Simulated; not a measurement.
**K2Se: energy against strain**

K2Se (antifluorite, Fm-3m, 36.721 Å³/atom and stress up to 0.01 GPa in the relaxed cell, cube axes along x, y and z) under a strain ε along a cube axis (axis z), the other axes held. PBEsol in a plane-wave DFT program (PAW, default set), 420 eV, 8×8×8 Γ-centred mesh, Fermi-Dirac smearing 0.05 eV; ions are relaxed, or left where forces stay under 0.02 eV/Å, within the symmetry of each cell.

Here s stands for strain and y for E less E0.

```
strain (%)  E less E0 (meV/atom)
----------  --------------------
-3.00                          ?
-1.50                       0.84
-1.00                       0.38
-0.50                       0.10
0.00                        0.00
0.50                        0.08
1.00                        0.33
1.50                        0.75
```

Taking a parabola for y over the 7 complete rows: Least squares gives y = 0.001 - 0.0279·s + 0.3529·s². Residuals (row less fit): 0.003, -0.002, -0.003, -0.001, 0.005, 0.004, -0.003; standard error 0.004 (degrees of freedom: 4). Twice the quadratic coefficient over the volume, 2 × 0.3529 meV × 10⁴ × 0.1602 / 36.721 Å³, is the elastic constant C11 = 30.8 ± 0.2 GPa (± standard error of the fit, which holds the terms cut off).

Problem. What does the fit predict for y at s = -3.00, and how far is the calculated value from it?

Solution. y = 0.001 - 0.0279 × (-3.0) + 0.3529 × (-3.0)² = 3.261 meV/atom. The calculation gives 3.31 meV/atom, 0.049 meV/atom above the prediction (1.5 % of the range of y in the table). The row lies outside the fitted rows, so this is an extrapolation. The scatter of the fitted rows lies at the last printed digit.

A polynomial of degree 3 through the 12 other runs of the series gives 3.31 there, so most of the miss is curvature that the fit leaves out. The start is a measured cell from the literature; how it stands against other phases or cation orders wasn't checked. Rows are the converged runs of the series near zero and its far end, less any whose ions stayed unrelaxed beside relaxed ones; series whose fitted rows scatter by over a few per cent of the range, as at a crossing or softening among them, aren't shown in this form. Most that stay on the fit to the last digits aren't either.
